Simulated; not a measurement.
## How far PBE and PBEsol part for NaCl

Consider NaCl in the rock salt structure (space group Fm-3m, No. 225; a = 5.6956 Å).

(Cell as relaxed with PBE.)

Levels (PAW, earlier PAW set): PBE (420 eV, no SOC); PBEsol (420 eV, no SOC).

Each level relaxes its own structure.

| quantity | PBE | PBEsol |
|---|---|---|
| volume per atom | 23.10 Å³ | [?] |
| lattice parameter a | 5.696 Å | [?] |
| band gap | 5.00 eV | [?] |
| gap character | direct at Γ | [?] |
| electron mass | 0.40 mₑ | [?] |
| hole mass (degenerate bands, along [100]) | 0.65, 2.9, 2.9 mₑ | [?] |

Task: What does PBEsol give?

Result: 
- volume per atom, PBEsol: 21.97 Å³
- lattice parameter a, PBEsol: 5.601 Å
- band gap, PBEsol: 5.01 eV
- gap character, PBEsol: direct at Γ
- electron mass, PBEsol: 0.39 mₑ
- hole mass (degenerate bands, along [100]), PBEsol: 0.60, 2.7, 2.7 mₑ

PBE's volume per atom lies 1.13 Å³ above PBEsol's (5.1 %); PBE's lattice parameter a lies 0.0942 Å above PBEsol's (1.7 %); PBE's band gap lies 0.017 eV below PBEsol's; the two agree on the gap character. Neither level is exact; PBEsol is the comparison here, not a measurement.

Effective masses come from finite differences of ±0.01 Å⁻¹. Gaps are Kohn–Sham eigenvalue differences; semilocal functionals usually give less than the measured gap. No phonon test of stability was made.
